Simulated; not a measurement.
Starting structure for OH on the 1x1 (101) surface of anatase TiO2 (cut with top plane O), one in a 1x1 cell, started at the site 'bridge O-O (span 2.8 Å)'.

Host crystal: anatase TiO2, with a band gap (PBE, scalar-relativistic without spin-orbit coupling).

```yaml
crystal:
  lattice:
    - [3.79876, 0.00000, 0.00000]
    - [1.89938, 5.20899, 0.00000]
    - [0.00000, 0.00000, 28.50000]
  atoms:
    - { symbol: O, position: [0.28178, 0.43645, 0.33526] }
    - { symbol: Ti, position: [0.12857, 0.74287, 0.36727] }
    - { symbol: O, position: [0.57796, 0.84409, 0.35911] }
    - { symbol: O, position: [0.93655, 0.12690, 0.38395] }
    - { symbol: Ti, position: [0.39781, 0.20438, 0.38398] }
    - { symbol: O, position: [0.22206, 0.55589, 0.41952] }
    - { symbol: O, position: [0.43855, 0.12291, 0.45736] }
    - { symbol: Ti, position: [0.27042, 0.45918, 0.48977] }
    - { symbol: O, position: [0.73016, 0.53967, 0.49123] }
    - { symbol: O, position: [0.08491, 0.83018, 0.50877] }
    - { symbol: Ti, position: [0.54466, 0.91067, 0.51023] }
    - { symbol: O, position: [0.37653, 0.24694, 0.54264] }
    - { symbol: O, position: [0.59302, 0.81396, 0.58048] }
    - { symbol: Ti, position: [0.41727, 0.16547, 0.61602] }
    - { symbol: O, position: [0.87852, 0.24295, 0.61605] }
    - { symbol: O, position: [0.23712, 0.52576, 0.64089] }
    - { symbol: Ti, position: [0.68651, 0.62698, 0.63273] }
    - { symbol: O, position: [0.53330, 0.93341, 0.66474] }
    - { symbol: O, position: [0.38521, 0.72958, 0.70334] }
    - { symbol: H, position: [0.52999, 0.72958, 0.73141] }
```

Computed with PBE (plane waves to 420 eV, PAW).

Slab: 20 atoms, 9.4 Å thick at the start under the adsorbate (thin: gaps and levels are the slab's own); k 6x4x1, smearing 0.01 eV, dipole-corrected; 7 atoms held, the rest relaxed; no symmetry held; spin-polarised, no spin-orbit, no U, no dispersion correction. Held atoms (counted from 1): 1, 2, 3, 4, 5, 6, 7.

Question: Which atoms move most when this structure relaxes, how far, and what energy is gained?

Answer: the energy falls by 1.15 eV. The run ends with a moment of 1.0 μB a cell. At the end it is bonded to Ti. In PBE it is, or lies within 0.03 eV of, the lowest of the starts that converged. Moves over a fifth of the largest (Å, atoms counted from 1):

| atom | Δx | Δy | Δz |
|---|---|---|---|
| H20 | 1.25 | -0.36 | -0.35 |
| O19 | 0.91 | -0.62 | 0.12 |

Path of the relaxation:

| step | E − E_final (eV) | largest force component (eV/Å) |
|---|---|---|
| 1 | 1.155 | 2.471 |
| 3 | 0.285 | 1.092 |
| 4 | 0.166 | 1.119 |
| 6 | 0.035 | 0.145 |
| 8 | 0.012 | 0.272 |
| 10 | 0.004 | 0.093 |
| 11 | 0.002 | 0.073 |
| 13 | 0.000 | 0.025 |
